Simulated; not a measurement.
Input and output of a self-consistent single point for SrC2 (R-3m, 3 atoms in the cell) (unnamed code).

Level of theory: LDA (PW92) with spin-orbit coupling, PAW files made with PBE (plane waves; the unnamed code).

```xyz
3
Lattice="2.5173 1.4534 2.3067 -2.5173 1.4534 2.3067 0.0000 -2.9068 2.3067" Properties=species:S:1:pos:R:3 pbc="T T T"
Sr     0.0000     0.0000     0.0000
C      0.0000     0.0000     4.0935
C      0.0000     0.0000     2.8264
```

Reference input (self-consistent single point, DFT, LDA (PW92), plane waves, PAW files made with PBE): basis.ecutwfc = 420 eV; kpoints.mp_grid.grid = 9 9 9; hamiltonian.xc = lda; hamiltonian.pseudopotentials = {kind: paw} (the program's default PAW files); scf.occupations.method = fixed. This run's input differs from it in these lines:

Unnamed-code input:
```diff
@@ -16,3 +16,6 @@
   xc: lda
-  pseudopotentials: { paw: { folder: ./paw }, kind: paw }
+  pseudopotentials: { paw: { folder: ./paw }, kind: paw_fr }
+magnetization:
+  noncollinear: true
+  spin_orbit: true
 scf:
```

Log, with long lists cut:

```
SCF iter   1: F=—  HF=-3931.012812 eV  |F-HF|=—  |Δ(HF+E_count)|=         —  Δρ=7.46e-2  dr2=2.30e0  dr2_m=0.00e0 (ungated)  ethr=3.10e-3  |M|=0.00e0 ∫|m|=0.00e0 μB  |m|>n=0.0e0 m-floor=0.0e0 τ_xc=0.0e0  β_m=0.30  ⟨swp⟩=7.1  Hψ=5464  notcnv=0  defer=336
all-band conjugate gradients solve this SCF's bands
preconditioner: auto → none
   [... lines left out ...]
SCF iter   6: F=—  HF=-3930.210701 eV  |F-HF|=—  |Δ(HF+E_count)|=   8.38e-6  Δρ=3.57e-5  dr2=5.30e-7  dr2_m=0.00e0 (ungated)  ethr=9.55e-8  |M|=0.00e0 ∫|m|=0.00e0 μB  |m|>n=0.0e0 m-floor=0.0e0 τ_xc=0.0e0  β_m=0.72  ⟨swp⟩=2.2  Hψ=1856  notcnv=0  defer=340
SCF iter   7: F=-3930.210701 eV  HF=-3930.210701 eV  |F-HF|=1.24e-9  |Δ(HF+E_count)|=   1.44e-7  Δρ=5.59e-6  dr2=8.09e-9  dr2_m=0.00e0 (ungated)  ethr=5.56e-10  |M|=0.00e0 ∫|m|=0.00e0 μB  |m|>n=0.0e0 m-floor=0.0e0 τ_xc=0.0e0  ⟨swp⟩=18.0  Hψ=8964  notcnv=0
SCF 1 converged in 7 iterations: F = -3930.210701 eV  dr2 = 8.09e-9
Magnetization: |M| = 0.0000 μB,  M = (+0.0000, +0.0000, +0.0000) μB
Absolute magnetization: 0.0000 μB (∫|m|)
  site 0: m = (+0.0000, +0.0000, +0.0000) μB, |m| = 0.0000 μB  (R = 1.17 Å)
  site 1: m = (+0.0000, +0.0000, +0.0000) μB, |m| = 0.0000 μB  (R = 0.52 Å)
  site 2: m = (+0.0000, +0.0000, +0.0000) μB, |m| = 0.0000 μB  (R = 0.52 Å)
Free energy (F): -3930.210701 eV
Internal energy: -3930.210701 eV  (E = F + TS)
E sigma→0 (E₀):  -3930.210701 eV
Fermi energy:    6.221174 eV
--- Forces (eV/Å), atoms counted from 1 ---
  atom   1  Sr     0.00000000     0.00000000     0.00000000
  atom   2  C      0.00000000     0.00000004    -0.54362332
  atom   3  C     -0.00000000    -0.00000004     0.54362332
--- Stress (GPa, compression-positive) ---
       -5.112798      -0.000000      -0.000000
       -0.000000      -5.112798       0.000000
       -0.000000       0.000000      -7.124473
  P = ⅓ Tr σ = -5.7834 GPa (-57.834 kbar)
  The stress holds the Pulay correction. Without it, at fixed plane waves, as pw.x and ABINIT print it: P = -5.9484 GPa
```

The run converged in 7 iterations. Against the reference run the pressure stays at -5.78 GPa, the largest force stays at 0.544 eV/Å and the gap on the mesh hardly changes (1.648 to 1.647 eV).

The starting cell comes from a database of computed structures (which also holds hypothetical and non-ambient phases and stackings), without a prior relaxation at this level. With a pressure of about -6 GPa the cell is away from its equilibrium volume at this level. The unnamed code's pressure includes its estimate of the finite-basis (Pulay) stress.
